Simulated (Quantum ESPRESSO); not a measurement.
Quantum ESPRESSO run on K₂Se (antifluorite, Fm-3m, started with the Se atom displaced, which lowers the symmetry to I4mm; 3 atoms in the cell): relaxation of the atoms.

Level of theory: LDA (PZ), GBRV 1.5 ultrasoft (LDA) pseudopotentials (plane waves; Quantum ESPRESSO 7.5).

This input was run:

```fortran
&CONTROL
 calculation = 'relax'
 prefix = 'run'
 outdir = './tmp/'
 pseudo_dir = './'
 forc_conv_thr = 7.8e-03
/
&SYSTEM
 ibrav = 0
 nat = 3
 ntyp = 2
 ecutwfc = 40
 ecutrho = 200
 occupations = 'smearing'
 smearing = 'fermi-dirac'
 degauss = 0.000734986
/
&ELECTRONS
 conv_thr = 1.0d-9
 mixing_beta = 0.5
/
&IONS
/
ATOMIC_SPECIES
K     39.0983  k_lda_v1.4.uspp.F.UPF
Se    78.9710  se_lda_v1.uspp.F.UPF
CELL_PARAMETERS {bohr}
   0.000000000     7.285149323     7.285149323
   7.285149323     0.000000000     7.285149323
   7.285149323     7.285149323     0.000000000
ATOMIC_POSITIONS {crystal}
K     0.250000000    0.250000000    0.250000000
K     0.750000000    0.750000000    0.750000000
Se    0.019455000    0.019455000   -0.019455000
K_POINTS {automatic}
3 3 3  0 0 0
```

The program printed (abridged):

```
     Self-consistent Calculation

     iteration #  1     ecut=    40.00 Ry     beta= 0.50

     total energy              =    -157.20120561 Ry
     estimated scf accuracy    <       0.45947894 Ry

     iteration #  2     ecut=    40.00 Ry     beta= 0.50

     total energy              =    -157.33459926 Ry
     estimated scf accuracy    <       0.06799339 Ry

     iteration #  3     ecut=    40.00 Ry     beta= 0.50

     total energy              =    -157.35217281 Ry
     estimated scf accuracy    <       0.00560772 Ry

   [... 7 blocks of this kind left out ...]

     iteration # 11     ecut=    40.00 Ry     beta= 0.50

     total energy              =    -157.35593214 Ry
     estimated scf accuracy    <          2.5E-09 Ry

     iteration # 12     ecut=    40.00 Ry     beta= 0.50
     End of self-consistent calculation

     the Fermi energy is     2.2552 ev

!    total energy              =    -157.35593214 Ry
     estimated scf accuracy    <          3.7E-10 Ry
     smearing contrib. (-TS)   =      -0.00000000 Ry
     internal energy E=F+TS    =    -157.35593214 Ry

     convergence has been achieved in  12 iterations

     Forces acting on atoms (cartesian axes, Ry/au):

     atom    1 type  1   force =     0.00000000    0.00000000    0.00491664
     atom    2 type  1   force =     0.00000000    0.00000000    0.00491664
     atom    3 type  2   force =     0.00000000    0.00000000   -0.00983327

     Total force =     0.012043     Total SCF correction =     0.000019

     BFGS Geometry Optimization
     Energy error            =      1.5E-04 Ry
     Gradient error          =      9.8E-03 Ry/Bohr

   [... lines left out ...]
     the Fermi energy is     2.3680 ev
!    total energy              =    -157.35732092 Ry
     Total force =     0.000008     Total SCF correction =     0.000002
     bfgs converged in   8 scf cycles and   7 bfgs steps
   [... lines left out ...]

     End of BFGS Geometry Optimization

     Final energy             =    -157.3573209163 Ry

     File ./tmp/run.bfgs deleted, as requested
Begin final coordinates

ATOMIC_POSITIONS (crystal)
K                0.2564911936        0.2564911936        0.2435088064
K                0.7564911936        0.7564911936        0.7435088064
Se               0.0064726127        0.0064726127       -0.0064726127
End final coordinates

   JOB DONE.
```

The run converged.  The full log also holds: “WARNING: bfgs curvature condition failed, Theta= 0.844”. The full log also holds: “SCF correction compared to forces is large: reduce conv_thr to get better values”.

Summary of the result:
```
Item                                                     Result
------------------------------------------------  -------------
Free energy E − TS                                -2140.9554 eV
Top of the valence band (on the code's own zero)        1.96 eV
Gap on the k-point mesh                                 1.87 eV
Relaxation steps                                              7
```

The starting cell comes from a database of computed structures (which also holds hypothetical and non-ambient phases and stackings), without a prior relaxation at this level. Its lattice was rescaled by up to half a per cent. For this run, on top of that: one atom moved by 0.15 angstrom. The relaxation, at fixed cell, brings the atoms back to the antifluorite arrangement, shifted as a whole. It keeps the symmetry of its start, so its end need not be a minimum.

Cost on one core of a shared machine: roughly 2 min.
